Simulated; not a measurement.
A self-consistent single point of YFe₂ (R3m, 6 atoms in the cell) with the unnamed code.

Level of theory: PBEsol, default PAW files made with PBE (plane waves; the unnamed code).

```
CELL_PARAMETERS angstrom
      0.00000     3.68561     3.68561
      3.68561     0.00000     3.68561
      3.68561     3.68561     0.00000
ATOMIC_POSITIONS crystal
  Y  0.25392 0.25392 0.25392
  Y  0.00000 0.00000 0.00000
  Fe 0.62500 0.62500 0.62500
  Fe 0.12500 0.62500 0.62500
  Fe 0.62500 0.62500 0.12500
  Fe 0.62500 0.12500 0.62500
```
Moments meant for the start (each program seeds them in its own way; μB, in the order of the atoms Y Y Fe Fe Fe Fe): 1.0 1.0 4.0 4.0 4.0 4.0.

Reference input (self-consistent single point, DFT, PBEsol, plane waves, default PAW files made with PBE): basis.ecutwfc = 420 eV; kpoints.mp_grid.grid = 4 4 4; hamiltonian.xc = pbesol; hamiltonian.pseudopotentials = {kind: paw} (the program's default PAW files); magnetization.spin_polarized = true; scf.occupations.method = gaussian; scf.occupations.width = 0.1 eV. This run's input differs from it in these lines:

Unnamed-code input:
```diff
@@ -15,3 +15,3 @@
 kpoints:
-  mp_grid: { grid: [4, 4, 4] }
+  mp_grid: { grid: [7, 7, 7] }
 hamiltonian:
@@ -22,3 +22,3 @@
 scf:
-  occupations: { method: gaussian, width: 0.1 }
+  occupations: { method: fermi_dirac, width: 0.3 }
 output:
```

Log, with long lists cut:

```
SCF iter   1: F=—  HF=-25392.696913 eV  |F-HF|=—  |Δ(HF+E_count)|=         —  Δρ=2.23e-1 (↑2.23e-1 ↓8.25e-2)  dr2=1.89e1  dr2_m=2.04e1  M=7.374 μB ∫|m|=8.047 μB  β_m=0.30  ethr=3.10e-3  ⟨swp⟩=5.3  Hψ=19324  notcnv=0
Mixer restart at iter 1: flushing history
all-band conjugate gradients solve this SCF's bands
preconditioner: auto → Kerker (q_TF=auto, 2.660 Å⁻¹)
spin=Collinear: Kerker preconditioning applied to the charge; magnetization (m = ρ↑ − ρ↓) channel mixes plain (no charge-response kernel on spin).
   [... lines left out ...]
SCF iter  13: F=—  HF=-25386.702952 eV  |F-HF|=—  |Δ(HF+E_count)|=   2.94e-8  Δρ=5.66e-6 (↑2.83e-6 ↓5.66e-6)  dr2=6.88e-8  dr2_m=2.25e-9  M=6.713 μB ∫|m|=8.895 μB  β_m=0.99  ethr=3.25e-10  ⟨swp⟩=2.0  Hψ=6759  notcnv=0  defer=129
SCF iter  14: F=-25386.702951 eV  HF=-25386.702952 eV  |F-HF|=7.91e-8  |Δ(HF+E_count)|=   6.00e-9  Δρ=5.67e-6 (↑2.39e-6 ↓5.67e-6)  dr2=8.21e-8  dr2_m=2.67e-9  M=6.713 μB ∫|m|=8.895 μB  ethr=8.00e-11  ⟨swp⟩=7.3  Hψ=20633  notcnv=0
SCF 1 converged in 14 iterations: F = -25386.702951 eV  dr2 = 8.21e-8
WARN: the starting moments were not kept: 2 of 6 ended reversed and 4 kept their direction, counting a site from 0.1 μB …
Magnetization: 6.7126 μB (46.3563 up, 39.6437 down)
   [... lines left out ...]
Absolute magnetization: 8.8952 μB (∫|ρ↑−ρ↓|, with the PAW one-centre terms)
Free energy (F): -25386.702951 eV
Fermi energy:    14.369866 eV
   [... lines left out ...]
  atom   6  Fe     0.02773950     0.05005463     0.02773950
--- Stress (GPa, compression-positive) ---
       -8.204338      -0.178857      -0.178857
       -0.178857      -8.204338      -0.178857
       -0.178857      -0.178857      -8.204338
  P = ⅓ Tr σ = -8.2043 GPa (-82.043 kbar)
  The stress holds the Pulay correction. Without it, at fixed plane waves, as pw.x and ABINIT print it: P = -8.2462 GPa
```

The run converged in 14 iterations. Against the reference run the free energy falls by 157 meV/atom, the pressure goes from -9.59 to -8.20 GPa, the largest force goes from 0.346 to 0.325 eV/Å and the size of the net moment goes from 1.15 to 1.12 μB/atom.

The starting cell comes from a database of computed structures (which also holds hypothetical and non-ambient phases and stackings), without a prior relaxation at this level. Its lattice was rescaled by up to half a per cent. One atom was moved a little off its site on purpose. The magnetic order is the one reached from the typed start; others were not searched systematically. The program warned that a starting moment was not kept. With a pressure of about -8 GPa the cell is away from its equilibrium volume at this level. The unnamed code's pressure includes its estimate of the finite-basis (Pulay) stress.

Cost on one core of a shared machine: roughly 80 s.
